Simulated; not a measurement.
## Unnamed-code run on HfB2 (P6/mmm, 3 atoms in the cell): self-consistent single point

Computed with PBE, PAW files (plane waves; the unnamed code).

Input:

Unnamed-code input:
```yaml
# HfB2
crystal:
  lattice:
    - [1.574710, -2.727478, 0.000000]
    - [1.574710, 2.727478, 0.000000]
    - [0.000000, 0.000000, 3.490440]
  atoms:
    - { symbol: Hf, position_ang: [0.000000, 0.000000, 0.000000] }
    - { symbol: B, position_ang: [1.574710, 0.909159, 1.745220] }
    - { symbol: B, position_ang: [1.574710, -0.909159, 1.745220] }
basis:
  ecutwfc: 420.0
kpoints:
  mp_grid: { grid: [12, 12, 10] }
hamiltonian:
  xc: pbe
  pseudopotentials: { paw: { folder: ./paw }, kind: paw }
scf:
  occupations: { method: gaussian, width: 0.1 }
output:
  forces: true
  eigenvalues: true
  stress: true
```

Output, abridged:

```
WARN dft: RAYON_NUM_THREADS=1 ignored (pool sized by the plan → 1); use --threads N
Pseudopotentials: kind: paw
Pseudopotential: Hf, paw, valence charge 26
Pseudopotential: B, paw, valence charge 3
Crystal: 3 atoms, lattice volume = 29.983 Å³
Basis set: ecut = 420 eV, 563 PW (Γ), exchange–correlation on 48×48×48 points (8 copies of the dense FFT grid, shifted against one another)
Bands: 20, of which v1, the nominal top of the filled ones, is band 16 counted from 1 (15 counted from 0)
Symmetry: 24 space group operations
Space group: P6/mmm (ITA 191), of the structure as read, at distance tolerance 3.1e-5 Å
k-points: 114 of 1440
Initial density: superposition of atomic densities (chi_scale 0.1, normalization cell, long waves kept (reshape's long-wave potential 0.00 eV rms))
Initial wavefunctions: pseudopotential atomic-orbital guess
Eigensolver: davidson
Functional: x = pbe(κ = 0.804, μ = 0.2195149727645171), c = pbe(β = 0.06672455060314922)
SCF iter   1: F=—  HF=-16037.738650 eV  |F-HF|=—  |Δ(HF+E_count)|=         —  Δρ=6.62e-2  dr2=2.12e0  ethr=3.10e-3  ⟨swp⟩=4.7  Hψ=9172  notcnv=0
all-band conjugate gradients solve this SCF's bands
preconditioner: auto → none
SCF iter   2: F=—  HF=-16037.264543 eV  |F-HF|=—  |Δ(HF+E_count)|=   4.74e-1  Δρ=3.54e-2  dr2=6.17e-1  ethr=3.10e-3  ⟨swp⟩=3.0  Hψ=4867  notcnv=0  defer=1
SCF iter   3: F=—  HF=-16037.122502 eV  |F-HF|=—  |Δ(HF+E_count)|=   1.42e-1  Δρ=1.09e-2  dr2=2.24e-2  ethr=1.93e-3  ⟨swp⟩=2.3  Hψ=4757  notcnv=0  defer=1
SCF iter   4: F=—  HF=-16037.059510 eV  |F-HF|=—  |Δ(HF+E_count)|=   6.30e-2  Δρ=3.21e-3  dr2=1.53e-3  ethr=7.01e-5  ⟨swp⟩=2.6  Hψ=5195  notcnv=0  defer=1
SCF iter   5: F=—  HF=-16037.062811 eV  |F-HF|=—  |Δ(HF+E_count)|=   3.30e-3  Δρ=9.73e-4  dr2=3.08e-4  ethr=4.77e-6  ⟨swp⟩=2.0  Hψ=4213  notcnv=0  defer=1
SCF iter   6: F=—  HF=-16037.062576 eV  |F-HF|=—  |Δ(HF+E_count)|=   2.36e-4  Δρ=1.27e-4  dr2=8.45e-6  ethr=9.64e-7  ⟨swp⟩=2.0  Hψ=4105  notcnv=0  defer=1
SCF iter   7: F=—  HF=-16037.062583 eV  |F-HF|=—  |Δ(HF+E_count)|=   7.86e-6  Δρ=3.06e-5  dr2=3.41e-7  ethr=2.64e-8  ⟨swp⟩=2.6  Hψ=3899  notcnv=0  defer=1
SCF iter   8: F=-16037.062583 eV  HF=-16037.062583 eV  |F-HF|=1.86e-10  |Δ(HF+E_count)|=   1.16e-7  Δρ=2.80e-6  dr2=7.28e-10  ethr=3.13e-10  ⟨swp⟩=6.4  Hψ=11647  notcnv=0
SCF 1 converged in 8 iterations: F = -16037.062583 eV  dr2 = 7.28e-10
SCF converged after 8 iterations
Free energy (F): -16037.062583 eV
Harris-Foulkes:  -16037.062583 eV  (|F-HF|=1.86e-10)
Internal energy: -16037.060677 eV  (E = F + TS)
E sigma→0 (E₀):  -16037.061630 eV
Entropy (-TS):   -0.001906 eV (-0.635 meV/atom)
Fermi energy:    19.160955 eV
--- Per-component energies (eV) ---
  E_band       = 79.921777
  E_kinetic    = 510.235909
  E_local      = -6539.616361  (includes V_loc(G=0)·N_el)
  E_nonlocal   = 75.104308
  E_hartree    = 3217.543693
  E_xc         = -334.261146
  E_vxc        = -335.054974  (∫ρ·V_xc dr)
  E_paw        = -7854.399777  (= ΣΔE_a)
  E_vpaw       = -65.833803  (= ΣTr[D̂ρ^β])
  E_aug_tail   = 0.000103  (compensation charges beyond the density's cutoff)
  E_ewald      = -5111.667407
  E_smearing   = -0.001906  (= −TS)
  E_closure    = 0.000000  (closes the sum)
  Σ components = -16037.062583   (vs F -16037.062583, Δ=0.00e0)
--- Forces (eV/Å), atoms counted from 1 ---
  atom   1  Hf    -0.00000000     0.00000000     0.00000000
   [... zero for the other atoms too ...]
  max |Σ_I F_I| component: 1.31e-31 eV/Å
--- Stress (GPa, compression-positive) ---
       -1.020583       0.000000       0.000000
       -0.000000      -1.020583       0.000000
        0.000000       0.000000      -0.697904
  P = ⅓ Tr σ = -0.9130 GPa (-9.130 kbar)
  The stress holds the Pulay correction. Without it, at fixed plane waves, as pw.x and ABINIT print it: P = -1.0481 GPa
--- Band table (eV; the first three rows and the last of 114) ---
  k-point 0: bands = ["-42.8406", "-11.6720", "-11.2003", "-11.2003", "5.3079", "7.2099", "7.2299", "7.2415", "7.2415", "7.2452", "7.2452", "7.3365", "16.0187", "16.1165", "16.1165", "16.2654", "22.9691", "22.9691", "23.5946", "23.5946"]
  k-point 1: bands = ["-42.8399", "-11.6980", "-11.1984", "-11.1984", "5.4635", "7.2084", "7.2299", "7.2432", "7.2432", "7.2434", "7.2434", "7.3365", "14.8558", "16.2184", "16.2184", "17.3725", "21.9551", "21.9551", "23.2611", "23.2611"]
  k-point 2: bands = ["-42.8383", "-11.7654", "-11.1935", "-11.1935", "5.9064", "7.2057", "7.2298", "7.2380", "7.2380", "7.2486", "7.2486", "7.3365", "13.5433", "16.5174", "16.5174", "18.5650", "20.8341", "20.8341", "22.4254", "22.4254"]
  k-point 113: bands = ["-42.7816", "-11.7469", "-11.6777", "-11.6777", "7.2237", "7.2237", "7.2359", "7.2379", "7.2379", "7.2578", "7.3114", "9.9423", "9.9423", "13.5210", "15.8430", "15.8430", "23.3932", "24.3557", "25.8237", "25.8237"]
```

The run converged in 8 iterations.

The starting cell has typed, rounded lattice constants, without a prior relaxation at this level. Its lattice was rescaled by up to half a per cent. Spin-orbit coupling is off. The unnamed code's pressure includes its estimate of the finite-basis (Pulay) stress.
